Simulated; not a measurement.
A short convergence ladder for ZnTe (R3m, 2 atoms in the cell)

```
ZnTe
1.0
    0.00000     3.04085     3.04085
    3.04085     0.00000     3.04085
    3.04085     3.04085     0.00000
Zn Te
1 1
Direct
  0.00475   0.00475   0.00475
  0.25000   0.25000   0.25000
```

Base method: PBE, PAW files (plane waves).

Base settings: basis.ecutwfc = 420 eV; kpoints.mp_grid.grid = 7 7 7; hamiltonian.xc = pbe; hamiltonian.pseudopotentials = {kind: paw} (the program's default PAW files); scf.occupations.method = fermi_dirac; scf.occupations.width = 0.05 eV.

**The width of Fermi-Dirac smearing**

The mesh stays at the base's, so the ladder's end is converged at best in this setting alone.

Only quantities that move along the ladder and can be compared are tabulated.

```csv
scf.occupations.width,free energy less the last step's (meV/atom),pressure (GPa),largest difference of a force vector from the last step's (eV/Å)
1 eV,-360.66,5.20,0.035
0.5 eV,-27.74,2.74,0.010
0.2 eV,-0.25,2.39,0.000
0.1 eV,0.00,2.37,0.000
0.02 eV,0.00,2.37,0.000
```

Widest scf.occupations.width that holds the pressure within 1 GPa of the last step, with all finer ones: 0.5 eV; the step before is off by 2.8 GPa.

Widest scf.occupations.width that holds the forces within 0.02 eV/Å of the last step, with all finer ones: 0.5 eV; the step before is off by 0.035 eV/Å.

Widest scf.occupations.width that holds the free energy within 0.5 meV/atom of the last step, with all finer ones: 0.2 eV; the step before is off by 28 meV/atom.

On the base run: the starting cell has typed, rounded lattice constants, without a prior relaxation at this level. Its lattice was rescaled by up to half a per cent. One atom was moved a little off its site on purpose. The program's pressure includes its estimate of the finite-basis (Pulay) stress.

Keys are those of the program.
